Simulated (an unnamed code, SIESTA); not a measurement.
Code comparison for La₂O₃ (P1, 5 atoms in the cell)

Band-structure calculation.

```
CELL_PARAMETERS angstrom
      3.93078     0.00000     0.00000
     -1.96539     3.40415     0.00000
      0.00000     0.00000     6.11195
ATOMIC_POSITIONS crystal
  La 0.66591 0.33555 0.75713
  La 0.32441 0.65622 0.24645
  O  0.67295 0.33600 0.35145
  O  0.33634 0.67315 0.64660
  O  0.00038 0.99908 0.99837
```

Shared settings, as the unnamed code writes them: kpoints.mp_grid.grid = 6 6 4; scf.occupations.method = fermi_dirac; scf.occupations.width = 0.02 eV. Potentials and cutoffs stand in the table.

```tsv
code	model	gap along the path (eV)	smallest direct gap (eV)	cutoff
SIESTA	GGA PBE, numerical atomic orbitals DZP, PseudoDojo PBE standard norm-conserving potentials (rewritten from UPF to PSML)	3.69	3.90	grid 350 Ry
unnamed code	PBE, default PAW files	3.82	3.97	default
```

The spread over the programs that give each value: gap along the path within 0.13 eV; smallest direct gap within 0.07 eV.

SIESTA uses small atom-centred bases, whose incompleteness enters pressures, forces and empty levels differently from a plane-wave cutoff.

The starting cell comes from a database of computed structures (which also holds hypothetical and non-ambient phases and stackings), without a prior relaxation at this level. Its atoms were displaced at random from the sites of space group no. 164.

Left out of this page: CP2K (unsound by tests on forces, stress, charge or solver warnings).

Keys are those of the unnamed code.
